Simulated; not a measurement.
Start of a relaxation of (GaP)4/(GaAs)6 wurtzite (10-10) superlattice on GaP (GaP and GaAs held in this type, which need not be the stable form):

```yaml
crystal:
  lattice:
    - [3.88195, 0.00000, 0.00000]
    - [0.00000, 6.39576, 0.00000]
    - [0.00000, 0.00000, 35.11432]
  atoms:
    - { symbol: Ga, position: [0.00000, 0.00000, 0.00000] }
    - { symbol: P, position: [0.00000, 0.37600, 0.00000] }
    - { symbol: Ga, position: [0.50000, 0.50000, 0.03191] }
    - { symbol: P, position: [0.50000, 0.87600, 0.03191] }
    - { symbol: Ga, position: [0.50000, 0.00000, 0.09572] }
    - { symbol: P, position: [0.50000, 0.37600, 0.09572] }
    - { symbol: Ga, position: [0.00000, 0.50000, 0.12763] }
    - { symbol: P, position: [0.00000, 0.87600, 0.12763] }
    - { symbol: Ga, position: [0.00000, 0.00000, 0.19144] }
    - { symbol: P, position: [0.00000, 0.37600, 0.19144] }
    - { symbol: Ga, position: [0.50000, 0.50000, 0.22335] }
    - { symbol: P, position: [0.50000, 0.87600, 0.22335] }
    - { symbol: Ga, position: [0.50000, 0.00000, 0.28717] }
    - { symbol: P, position: [0.50000, 0.37600, 0.28717] }
    - { symbol: Ga, position: [0.00000, 0.50000, 0.31907] }
    - { symbol: P, position: [0.00000, 0.87600, 0.31907] }
    - { symbol: Ga, position: [0.00000, 0.00000, 0.38526] }
    - { symbol: As, position: [0.00000, 0.37600, 0.38526] }
    - { symbol: Ga, position: [0.50000, 0.50000, 0.41955] }
    - { symbol: As, position: [0.50000, 0.87600, 0.41955] }
    - { symbol: Ga, position: [0.50000, 0.00000, 0.48812] }
    - { symbol: As, position: [0.50000, 0.37600, 0.48812] }
    - { symbol: Ga, position: [0.00000, 0.50000, 0.52240] }
    - { symbol: As, position: [0.00000, 0.87600, 0.52240] }
    - { symbol: Ga, position: [0.00000, 0.00000, 0.59097] }
    - { symbol: As, position: [0.00000, 0.37600, 0.59097] }
    - { symbol: Ga, position: [0.50000, 0.50000, 0.62525] }
    - { symbol: As, position: [0.50000, 0.87600, 0.62525] }
    - { symbol: Ga, position: [0.50000, 0.00000, 0.69382] }
    - { symbol: As, position: [0.50000, 0.37600, 0.69382] }
    - { symbol: Ga, position: [0.00000, 0.50000, 0.72810] }
    - { symbol: As, position: [0.00000, 0.87600, 0.72810] }
    - { symbol: Ga, position: [0.00000, 0.00000, 0.79667] }
    - { symbol: As, position: [0.00000, 0.37600, 0.79667] }
    - { symbol: Ga, position: [0.50000, 0.50000, 0.83096] }
    - { symbol: As, position: [0.50000, 0.87600, 0.83096] }
    - { symbol: Ga, position: [0.50000, 0.00000, 0.89952] }
    - { symbol: As, position: [0.50000, 0.37600, 0.89952] }
    - { symbol: Ga, position: [0.00000, 0.50000, 0.93381] }
    - { symbol: As, position: [0.00000, 0.87600, 0.93381] }
```

Computed with PBE (plane waves to 420 eV, PAW). Scalar-relativistic, without spin–orbit coupling. Its k-point mesh 8×5×1, Fermi–Dirac width 0.01 eV.

Held fixed: cell quantities a, b, angles; free forces relaxed under 0.02 eV/Å.

Question: What does it relax into, and how much energy is released?

Answer: The energy falls by 0.225 eV, and the end has space group Pmc2_1, which the start had and the run cannot lower.

```yaml
crystal:
  lattice:
    - [3.88195, 0.00000, 0.00000]
    - [0.00000, 6.39576, 0.00000]
    - [0.00000, 0.00000, 34.98181]
  atoms:
    - { symbol: Ga, position: [0.00000, 0.00702, 0.00043] }
    - { symbol: P, position: [0.00000, 0.37854, 0.99876] }
    - { symbol: Ga, position: [0.50000, 0.50485, 0.03086] }
    - { symbol: P, position: [0.50000, 0.87843, 0.03188] }
    - { symbol: Ga, position: [0.50000, 0.00426, 0.09588] }
    - { symbol: P, position: [0.50000, 0.37840, 0.09502] }
    - { symbol: Ga, position: [0.00000, 0.50421, 0.12714] }
    - { symbol: P, position: [0.00000, 0.87829, 0.12787] }
    - { symbol: Ga, position: [0.00000, 0.00421, 0.19193] }
    - { symbol: P, position: [0.00000, 0.37829, 0.19120] }
    - { symbol: Ga, position: [0.50000, 0.50426, 0.22320] }
    - { symbol: P, position: [0.50000, 0.87840, 0.22405] }
    - { symbol: Ga, position: [0.50000, 0.00485, 0.28822] }
    - { symbol: P, position: [0.50000, 0.37843, 0.28719] }
    - { symbol: Ga, position: [0.00000, 0.50702, 0.31864] }
    - { symbol: P, position: [0.00000, 0.87854, 0.32032] }
    - { symbol: Ga, position: [0.00000, 0.99346, 0.38512] }
    - { symbol: As, position: [0.00000, 0.37450, 0.38485] }
    - { symbol: Ga, position: [0.50000, 0.49578, 0.42028] }
    - { symbol: As, position: [0.50000, 0.87520, 0.42129] }
    - { symbol: Ga, position: [0.50000, 0.99616, 0.48845] }
    - { symbol: As, position: [0.50000, 0.37509, 0.48713] }
    - { symbol: Ga, position: [0.00000, 0.49647, 0.52257] }
    - { symbol: As, position: [0.00000, 0.87530, 0.52417] }
    - { symbol: Ga, position: [0.00000, 0.99648, 0.59127] }
    - { symbol: As, position: [0.00000, 0.37543, 0.58954] }
    - { symbol: Ga, position: [0.50000, 0.49662, 0.62511] }
    - { symbol: As, position: [0.50000, 0.87551, 0.62692] }
    - { symbol: Ga, position: [0.50000, 0.99662, 0.69397] }
    - { symbol: As, position: [0.50000, 0.37551, 0.69215] }
    - { symbol: Ga, position: [0.00000, 0.49648, 0.72781] }
    - { symbol: As, position: [0.00000, 0.87543, 0.72953] }
    - { symbol: Ga, position: [0.00000, 0.99647, 0.79650] }
    - { symbol: As, position: [0.00000, 0.37530, 0.79490] }
    - { symbol: Ga, position: [0.50000, 0.49616, 0.83062] }
    - { symbol: As, position: [0.50000, 0.87509, 0.83194] }
    - { symbol: Ga, position: [0.50000, 0.99578, 0.89879] }
    - { symbol: As, position: [0.50000, 0.37520, 0.89778] }
    - { symbol: Ga, position: [0.00000, 0.49346, 0.93395] }
    - { symbol: As, position: [0.00000, 0.87450, 0.93422] }
```
